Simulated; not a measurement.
Consider this model of amorphous Fe$_{36}$Si$_{6}$B$_{8}$.

```
CELL_PARAMETERS angstrom
      7.92116    -0.25466     0.21633
     -0.25466     8.08850     0.34306
      0.21633     0.34306     8.26331
ATOMIC_POSITIONS crystal
  Fe 0.01277 0.72007 0.97406
  Fe 0.36968 0.92478 0.41196
  Fe 0.65894 0.74546 0.92996
  Fe 0.77952 0.57710 0.15235
  Fe 0.66830 0.53461 0.66150
  Fe 0.54879 0.64869 0.32493
  Fe 0.25031 0.22658 0.01969
  Fe 0.24122 0.82462 0.71251
  Fe 0.58038 0.81394 0.60880
  Fe 0.43232 0.01257 0.89970
  Fe 0.07553 0.36157 0.45401
  Fe 0.18873 0.94072 0.16509
  Fe 0.76248 0.25191 0.11670
  Fe 0.53388 0.44568 0.00215
  Fe 0.00476 0.57723 0.63345
  Fe 0.01039 0.26093 0.82112
  Fe 0.81701 0.01532 0.94191
  Fe 0.05889 0.64165 0.29087
  Fe 0.82935 0.11082 0.59701
  Fe 0.88817 0.83067 0.71642
  Fe 0.79643 0.42403 0.40604
  Fe 0.31137 0.46898 0.21606
  Fe 0.03098 0.39847 0.12740
  Fe 0.47542 0.16953 0.18998
  Fe 0.40015 0.32460 0.76444
  Fe 0.93802 0.13030 0.32279
  Fe 0.86611 0.87135 0.18320
  Fe 0.67053 0.23537 0.83149
  Fe 0.18680 0.11713 0.62046
  Fe 0.18052 0.50624 0.87642
  Fe 0.42185 0.35328 0.46343
  Fe 0.32188 0.72203 0.02824
  Fe 0.49884 0.08316 0.61074
  Fe 0.67220 0.97475 0.36537
  Fe 0.06827 0.88758 0.46070
  Fe 0.29783 0.61967 0.52027
  Si 0.22569 0.16859 0.32822
  Si 0.54057 0.89672 0.14114
  Si 0.83796 0.49060 0.89011
  Si 0.43533 0.62509 0.79031
  Si 0.81181 0.71775 0.44866
  Si 0.11510 0.99256 0.89037
  B  0.58367 0.40008 0.25013
  B  0.84921 0.35660 0.65127
  B  0.63998 0.21543 0.38892
  B  0.99828 0.13309 0.07675
  B  0.19926 0.39256 0.65011
  B  0.30644 0.72841 0.27901
  B  0.63726 0.30038 0.59153
  B  0.66202 0.97036 0.76792
```

Calculation: PBE, scalar-relativistic without spin-orbit coupling (plane waves to 420 eV, PAW). Neutral PBE cell, which sets geometry, pressure and energy: sampling: a 2×2×2 Γ-centred mesh; Fermi-Dirac width 0.1 eV; collinear spin, started from moments on atoms; no Hubbard U, moments started parallel, and no other order was tried. In the spin-polarised cell the level spacing at the Fermi energy can part levels of unlike spin.

The cell was made by melting and quenching with the CHGNet potential and then relaxed with DFT. The hot cell started wider than the set density and was brought back towards it in steps. It is the lowest in DFT energy of 3 quenches. It is a model cell: composition and starting density were chosen by hand, and all elements were melted together. No dispersion term was used. Its density started from a set value of 6.68 and ended at 7.13 g/cm³. Cooling (nominally 170 K/ps over its main leg) ran many orders faster than in experiment, which tends to leave more defects and strain. Values belong to this one cell and scatter from quench to quench. Volume and shape were free in the relaxation.

Task: Give the pressure and the spacing of the highest filled and lowest empty levels.

Result: 
```yaml
Pressure on a 2×2×2 Γ-centred mesh: 0.13 GPa
Largest force and stress component on that mesh (the relaxation ran on one k-point at (1/4, 1/4, 1/4)): 0.17 eV/Å and 0.4 GPa
Level spacing at the Fermi energy on a 2×2×2 Γ-centred mesh (PBE): within the smearing (under twice its width)
net_moment: 69.09 μB (ferromagnetic: all iron moments are parallel, with small opposed moments induced on silicon)
```

Neighbours within Fe-Fe 3.26 Å, Fe-Si 2.88 Å, Fe-B 2.64 Å, Si-Si 2.66 Å, Si-B 2.34 Å, B-B 2.08 Å count as bonded.
